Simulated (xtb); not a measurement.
xtb 6.7.1, GFN2-xTB: B(F)3(NH3) cation (FB(F)F.N), charge +1, multiplicity 2, 8 atoms. The geometry is a generated start, not checked to be a minimum at this level.

| Item | Value |
|---|---|
| method | GFN2-xTB |
| --acc | 1 (default) |
| --etemp (K) | 300 (default) |
| detailed input (--input) | none: ANC optimiser, Lindh (1995) Hessian, microcycle=20, maxdispl=1.0, hlow=0.01 (default) |
| basis functions | 23 |
| valence electrons | 31 |

```xyz
8

B     -0.1077     0.5228     0.6682
F      1.1515     0.8544     1.0382
F     -0.7668    -0.2282     1.5766
F     -0.8269     1.5502     0.1720
N      0.1082    -0.5278    -0.6749
H     -0.5192    -0.2292    -1.4176
H     -0.1160    -1.4753    -0.3824
H      1.0769    -0.4669    -0.9801
```

Charge 1 and multiplicity 2 are set for this test and not shown to be the ground state. GFN-xTB has no spin term: --uhf 1 sets the occupations alone.

The structure is relaxed from this start with --opt LEVEL for the levels crude, sloppy, loose, lax, normal, tight, vtight, extreme, once each. Up to the end of the extreme run atoms move by at most 0.52 Å along an axis.

Question: Choose the cheapest level whose final energy lies within 1 meV of that of extreme.

Answer: normal: 21 cycles against 25, ending 0.020 meV above.

| level | cycles | energy above the extreme run (meV) | gradient norm (eV/Å) |
|---|---|---|---|
| crude | 2 | 30 | 0.39 |
| sloppy | 3 | 28 | 0.13 |
| loose | 4 | 27 | 0.14 |
| lax | 16 | 2.5 | 0.12 |
| normal | 21 | 0.020 | 0.031 |
| tight | 21 | 0.020 | 0.031 |
| vtight | 24 | under 0.01 | 0.0031 |
| extreme | 25 | — | 0.00100 |
